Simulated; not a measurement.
Rutile FeF2 was calculated with PBEsol (plane waves, PAW).

Run with plane-wave cutoff 520 eV, 12×12×16 k mesh (along the axes of the cell as run), Fermi–Dirac smearing 0.05 eV, spin-polarised with parallel moments, scalar-relativistic PAW data made under PBE.

Shape and atoms are relaxed at each volume.

Pressure at four volumes; x = ln(V/11.727 Å³). One pressure is withheld.

| V (Å³/atom) | x | P (GPa) |
|---|---|---|
| 11.258 | -0.0408 | 4.73 |
| 11.727 | 0.0000 | 0.00 |
| 11.962 | 0.0198 | -1.97 |
| 12.196 | 0.0392 | ? |

**Question.** Pass a parabola P(x) through the three rows shown, estimate the bulk modulus and its pressure derivative near zero pressure, and predict the withheld pressure.

**Answer.** Slopes between the rows: (0.00 − (4.73))/(0.0000 − (-0.0408)) = -115.93 and (-1.97 − (0.00))/(0.0198 − (0.0000)) = -99.49 GPa. Their difference over the span 0.0606 is c = 16.44/0.0606 = 271.3 GPa, so P(x) = 4.73 + (-115.93)(x − (-0.0408)) + 271.3 (x − (-0.0408))(x − (0.0000)). At the middle row B = −dP/dx = −[-115.93 + 271.3 × 0.0408] = 104.9 GPa, and B′ = dB/dP = 2c/B = 5.2. At x = 0.0392 the parabola gives -3.69 GPa; the run gives -3.68 GPa. The Birch–Murnaghan fit to the energies at all volumes has B0 = 104 GPa and B′ = 5.3.

Note: the magnetic order was assumed, not searched for or taken from measurement; the gap of the solid is closed in this run; the relaxation could not lower the start's symmetry, so the cell can be a saddle point above a distorted one; this level leaves the solid without a gap, although one is measured; the bulk modulus comes from volumes at which shape and atoms were relaxed.

The program is a quantum-chemistry and plane-wave code.
